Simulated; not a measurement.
A 54-atom cell of W vacancy + O interstitial in bcc W, charge 0, off equilibrium (a step of a relaxation). The numbers are results of PBE, PAW (plane waves to 420 eV), not measurements. 4×4×4 shifted k-points, no spin polarisation. The relaxation began from host sites. No random moves were made, so the site's symmetry is held. Other starts of this defect can end lower.

```
54
Lattice="9.553 0.000 0.000 0.000 9.553 0.000 0.000 0.000 9.553" Properties=species:S:1:pos:R:3 pbc="T T T"
W      1.592     1.592     1.592
W      0.000     0.000     3.184
W      1.592     1.592     4.776
W      0.000     0.000     6.369
W      1.592     1.592     7.961
W      0.000     3.184     0.000
W      1.592     4.776     1.592
W      0.000     3.184     3.184
W      1.592     4.776     4.776
W      0.000     3.184     6.369
W      1.592     4.776     7.961
W      0.000     6.369     0.000
W      1.592     7.961     1.592
W      0.000     6.369     3.184
W      1.592     7.961     4.776
W      0.000     6.369     6.369
W      1.592     7.961     7.961
W      3.184     0.000     0.000
W      4.776     1.592     1.592
W      3.184     0.000     3.184
W      4.776     1.592     4.776
W      3.184     0.000     6.369
W      4.776     1.592     7.961
W      3.184     3.184     0.000
W      4.776     4.776     1.592
W      3.184     3.184     3.184
W      4.776     4.776     4.776
W      3.184     3.184     6.369
W      4.776     4.776     7.961
W      3.184     6.369     0.000
W      4.776     7.961     1.592
W      3.184     6.369     3.184
W      4.776     7.961     4.776
W      3.184     6.369     6.369
W      4.776     7.961     7.961
W      6.369     0.000     0.000
W      7.961     1.592     1.592
W      6.369     0.000     3.184
W      7.961     1.592     4.776
W      6.369     0.000     6.369
W      7.961     1.592     7.961
W      6.369     3.184     0.000
W      7.961     4.776     1.592
W      6.369     3.184     3.184
W      7.961     4.776     4.776
W      6.369     3.184     6.369
W      7.961     4.776     7.961
W      6.369     6.369     0.000
W      7.961     7.961     1.592
W      6.369     6.369     3.184
W      7.961     7.961     4.776
W      6.369     6.369     6.369
W      7.961     7.961     7.961
O      1.194     0.000     0.000
```

Which atoms (counted from 1) feel the largest forces, and how much energy is released by the end of this relaxation?


| atom | Fx | Fy | Fz | size (eV/Å) |
|---|---|---|---|---|
| W18 | 3.09 | 0.00 | 0.00 | 3.09 |
| W1 | -0.88 | -0.21 | -0.21 | 0.93 |
| W13 | -0.88 | 0.21 | -0.21 | 0.93 |
| W5 | -0.88 | -0.21 | 0.21 | 0.93 |
| W17 | -0.88 | 0.21 | 0.21 | 0.93 |
| W36 | 0.56 | 0.00 | 0.00 | 0.56 |
Relaxation lowers the energy by 0.42 eV.
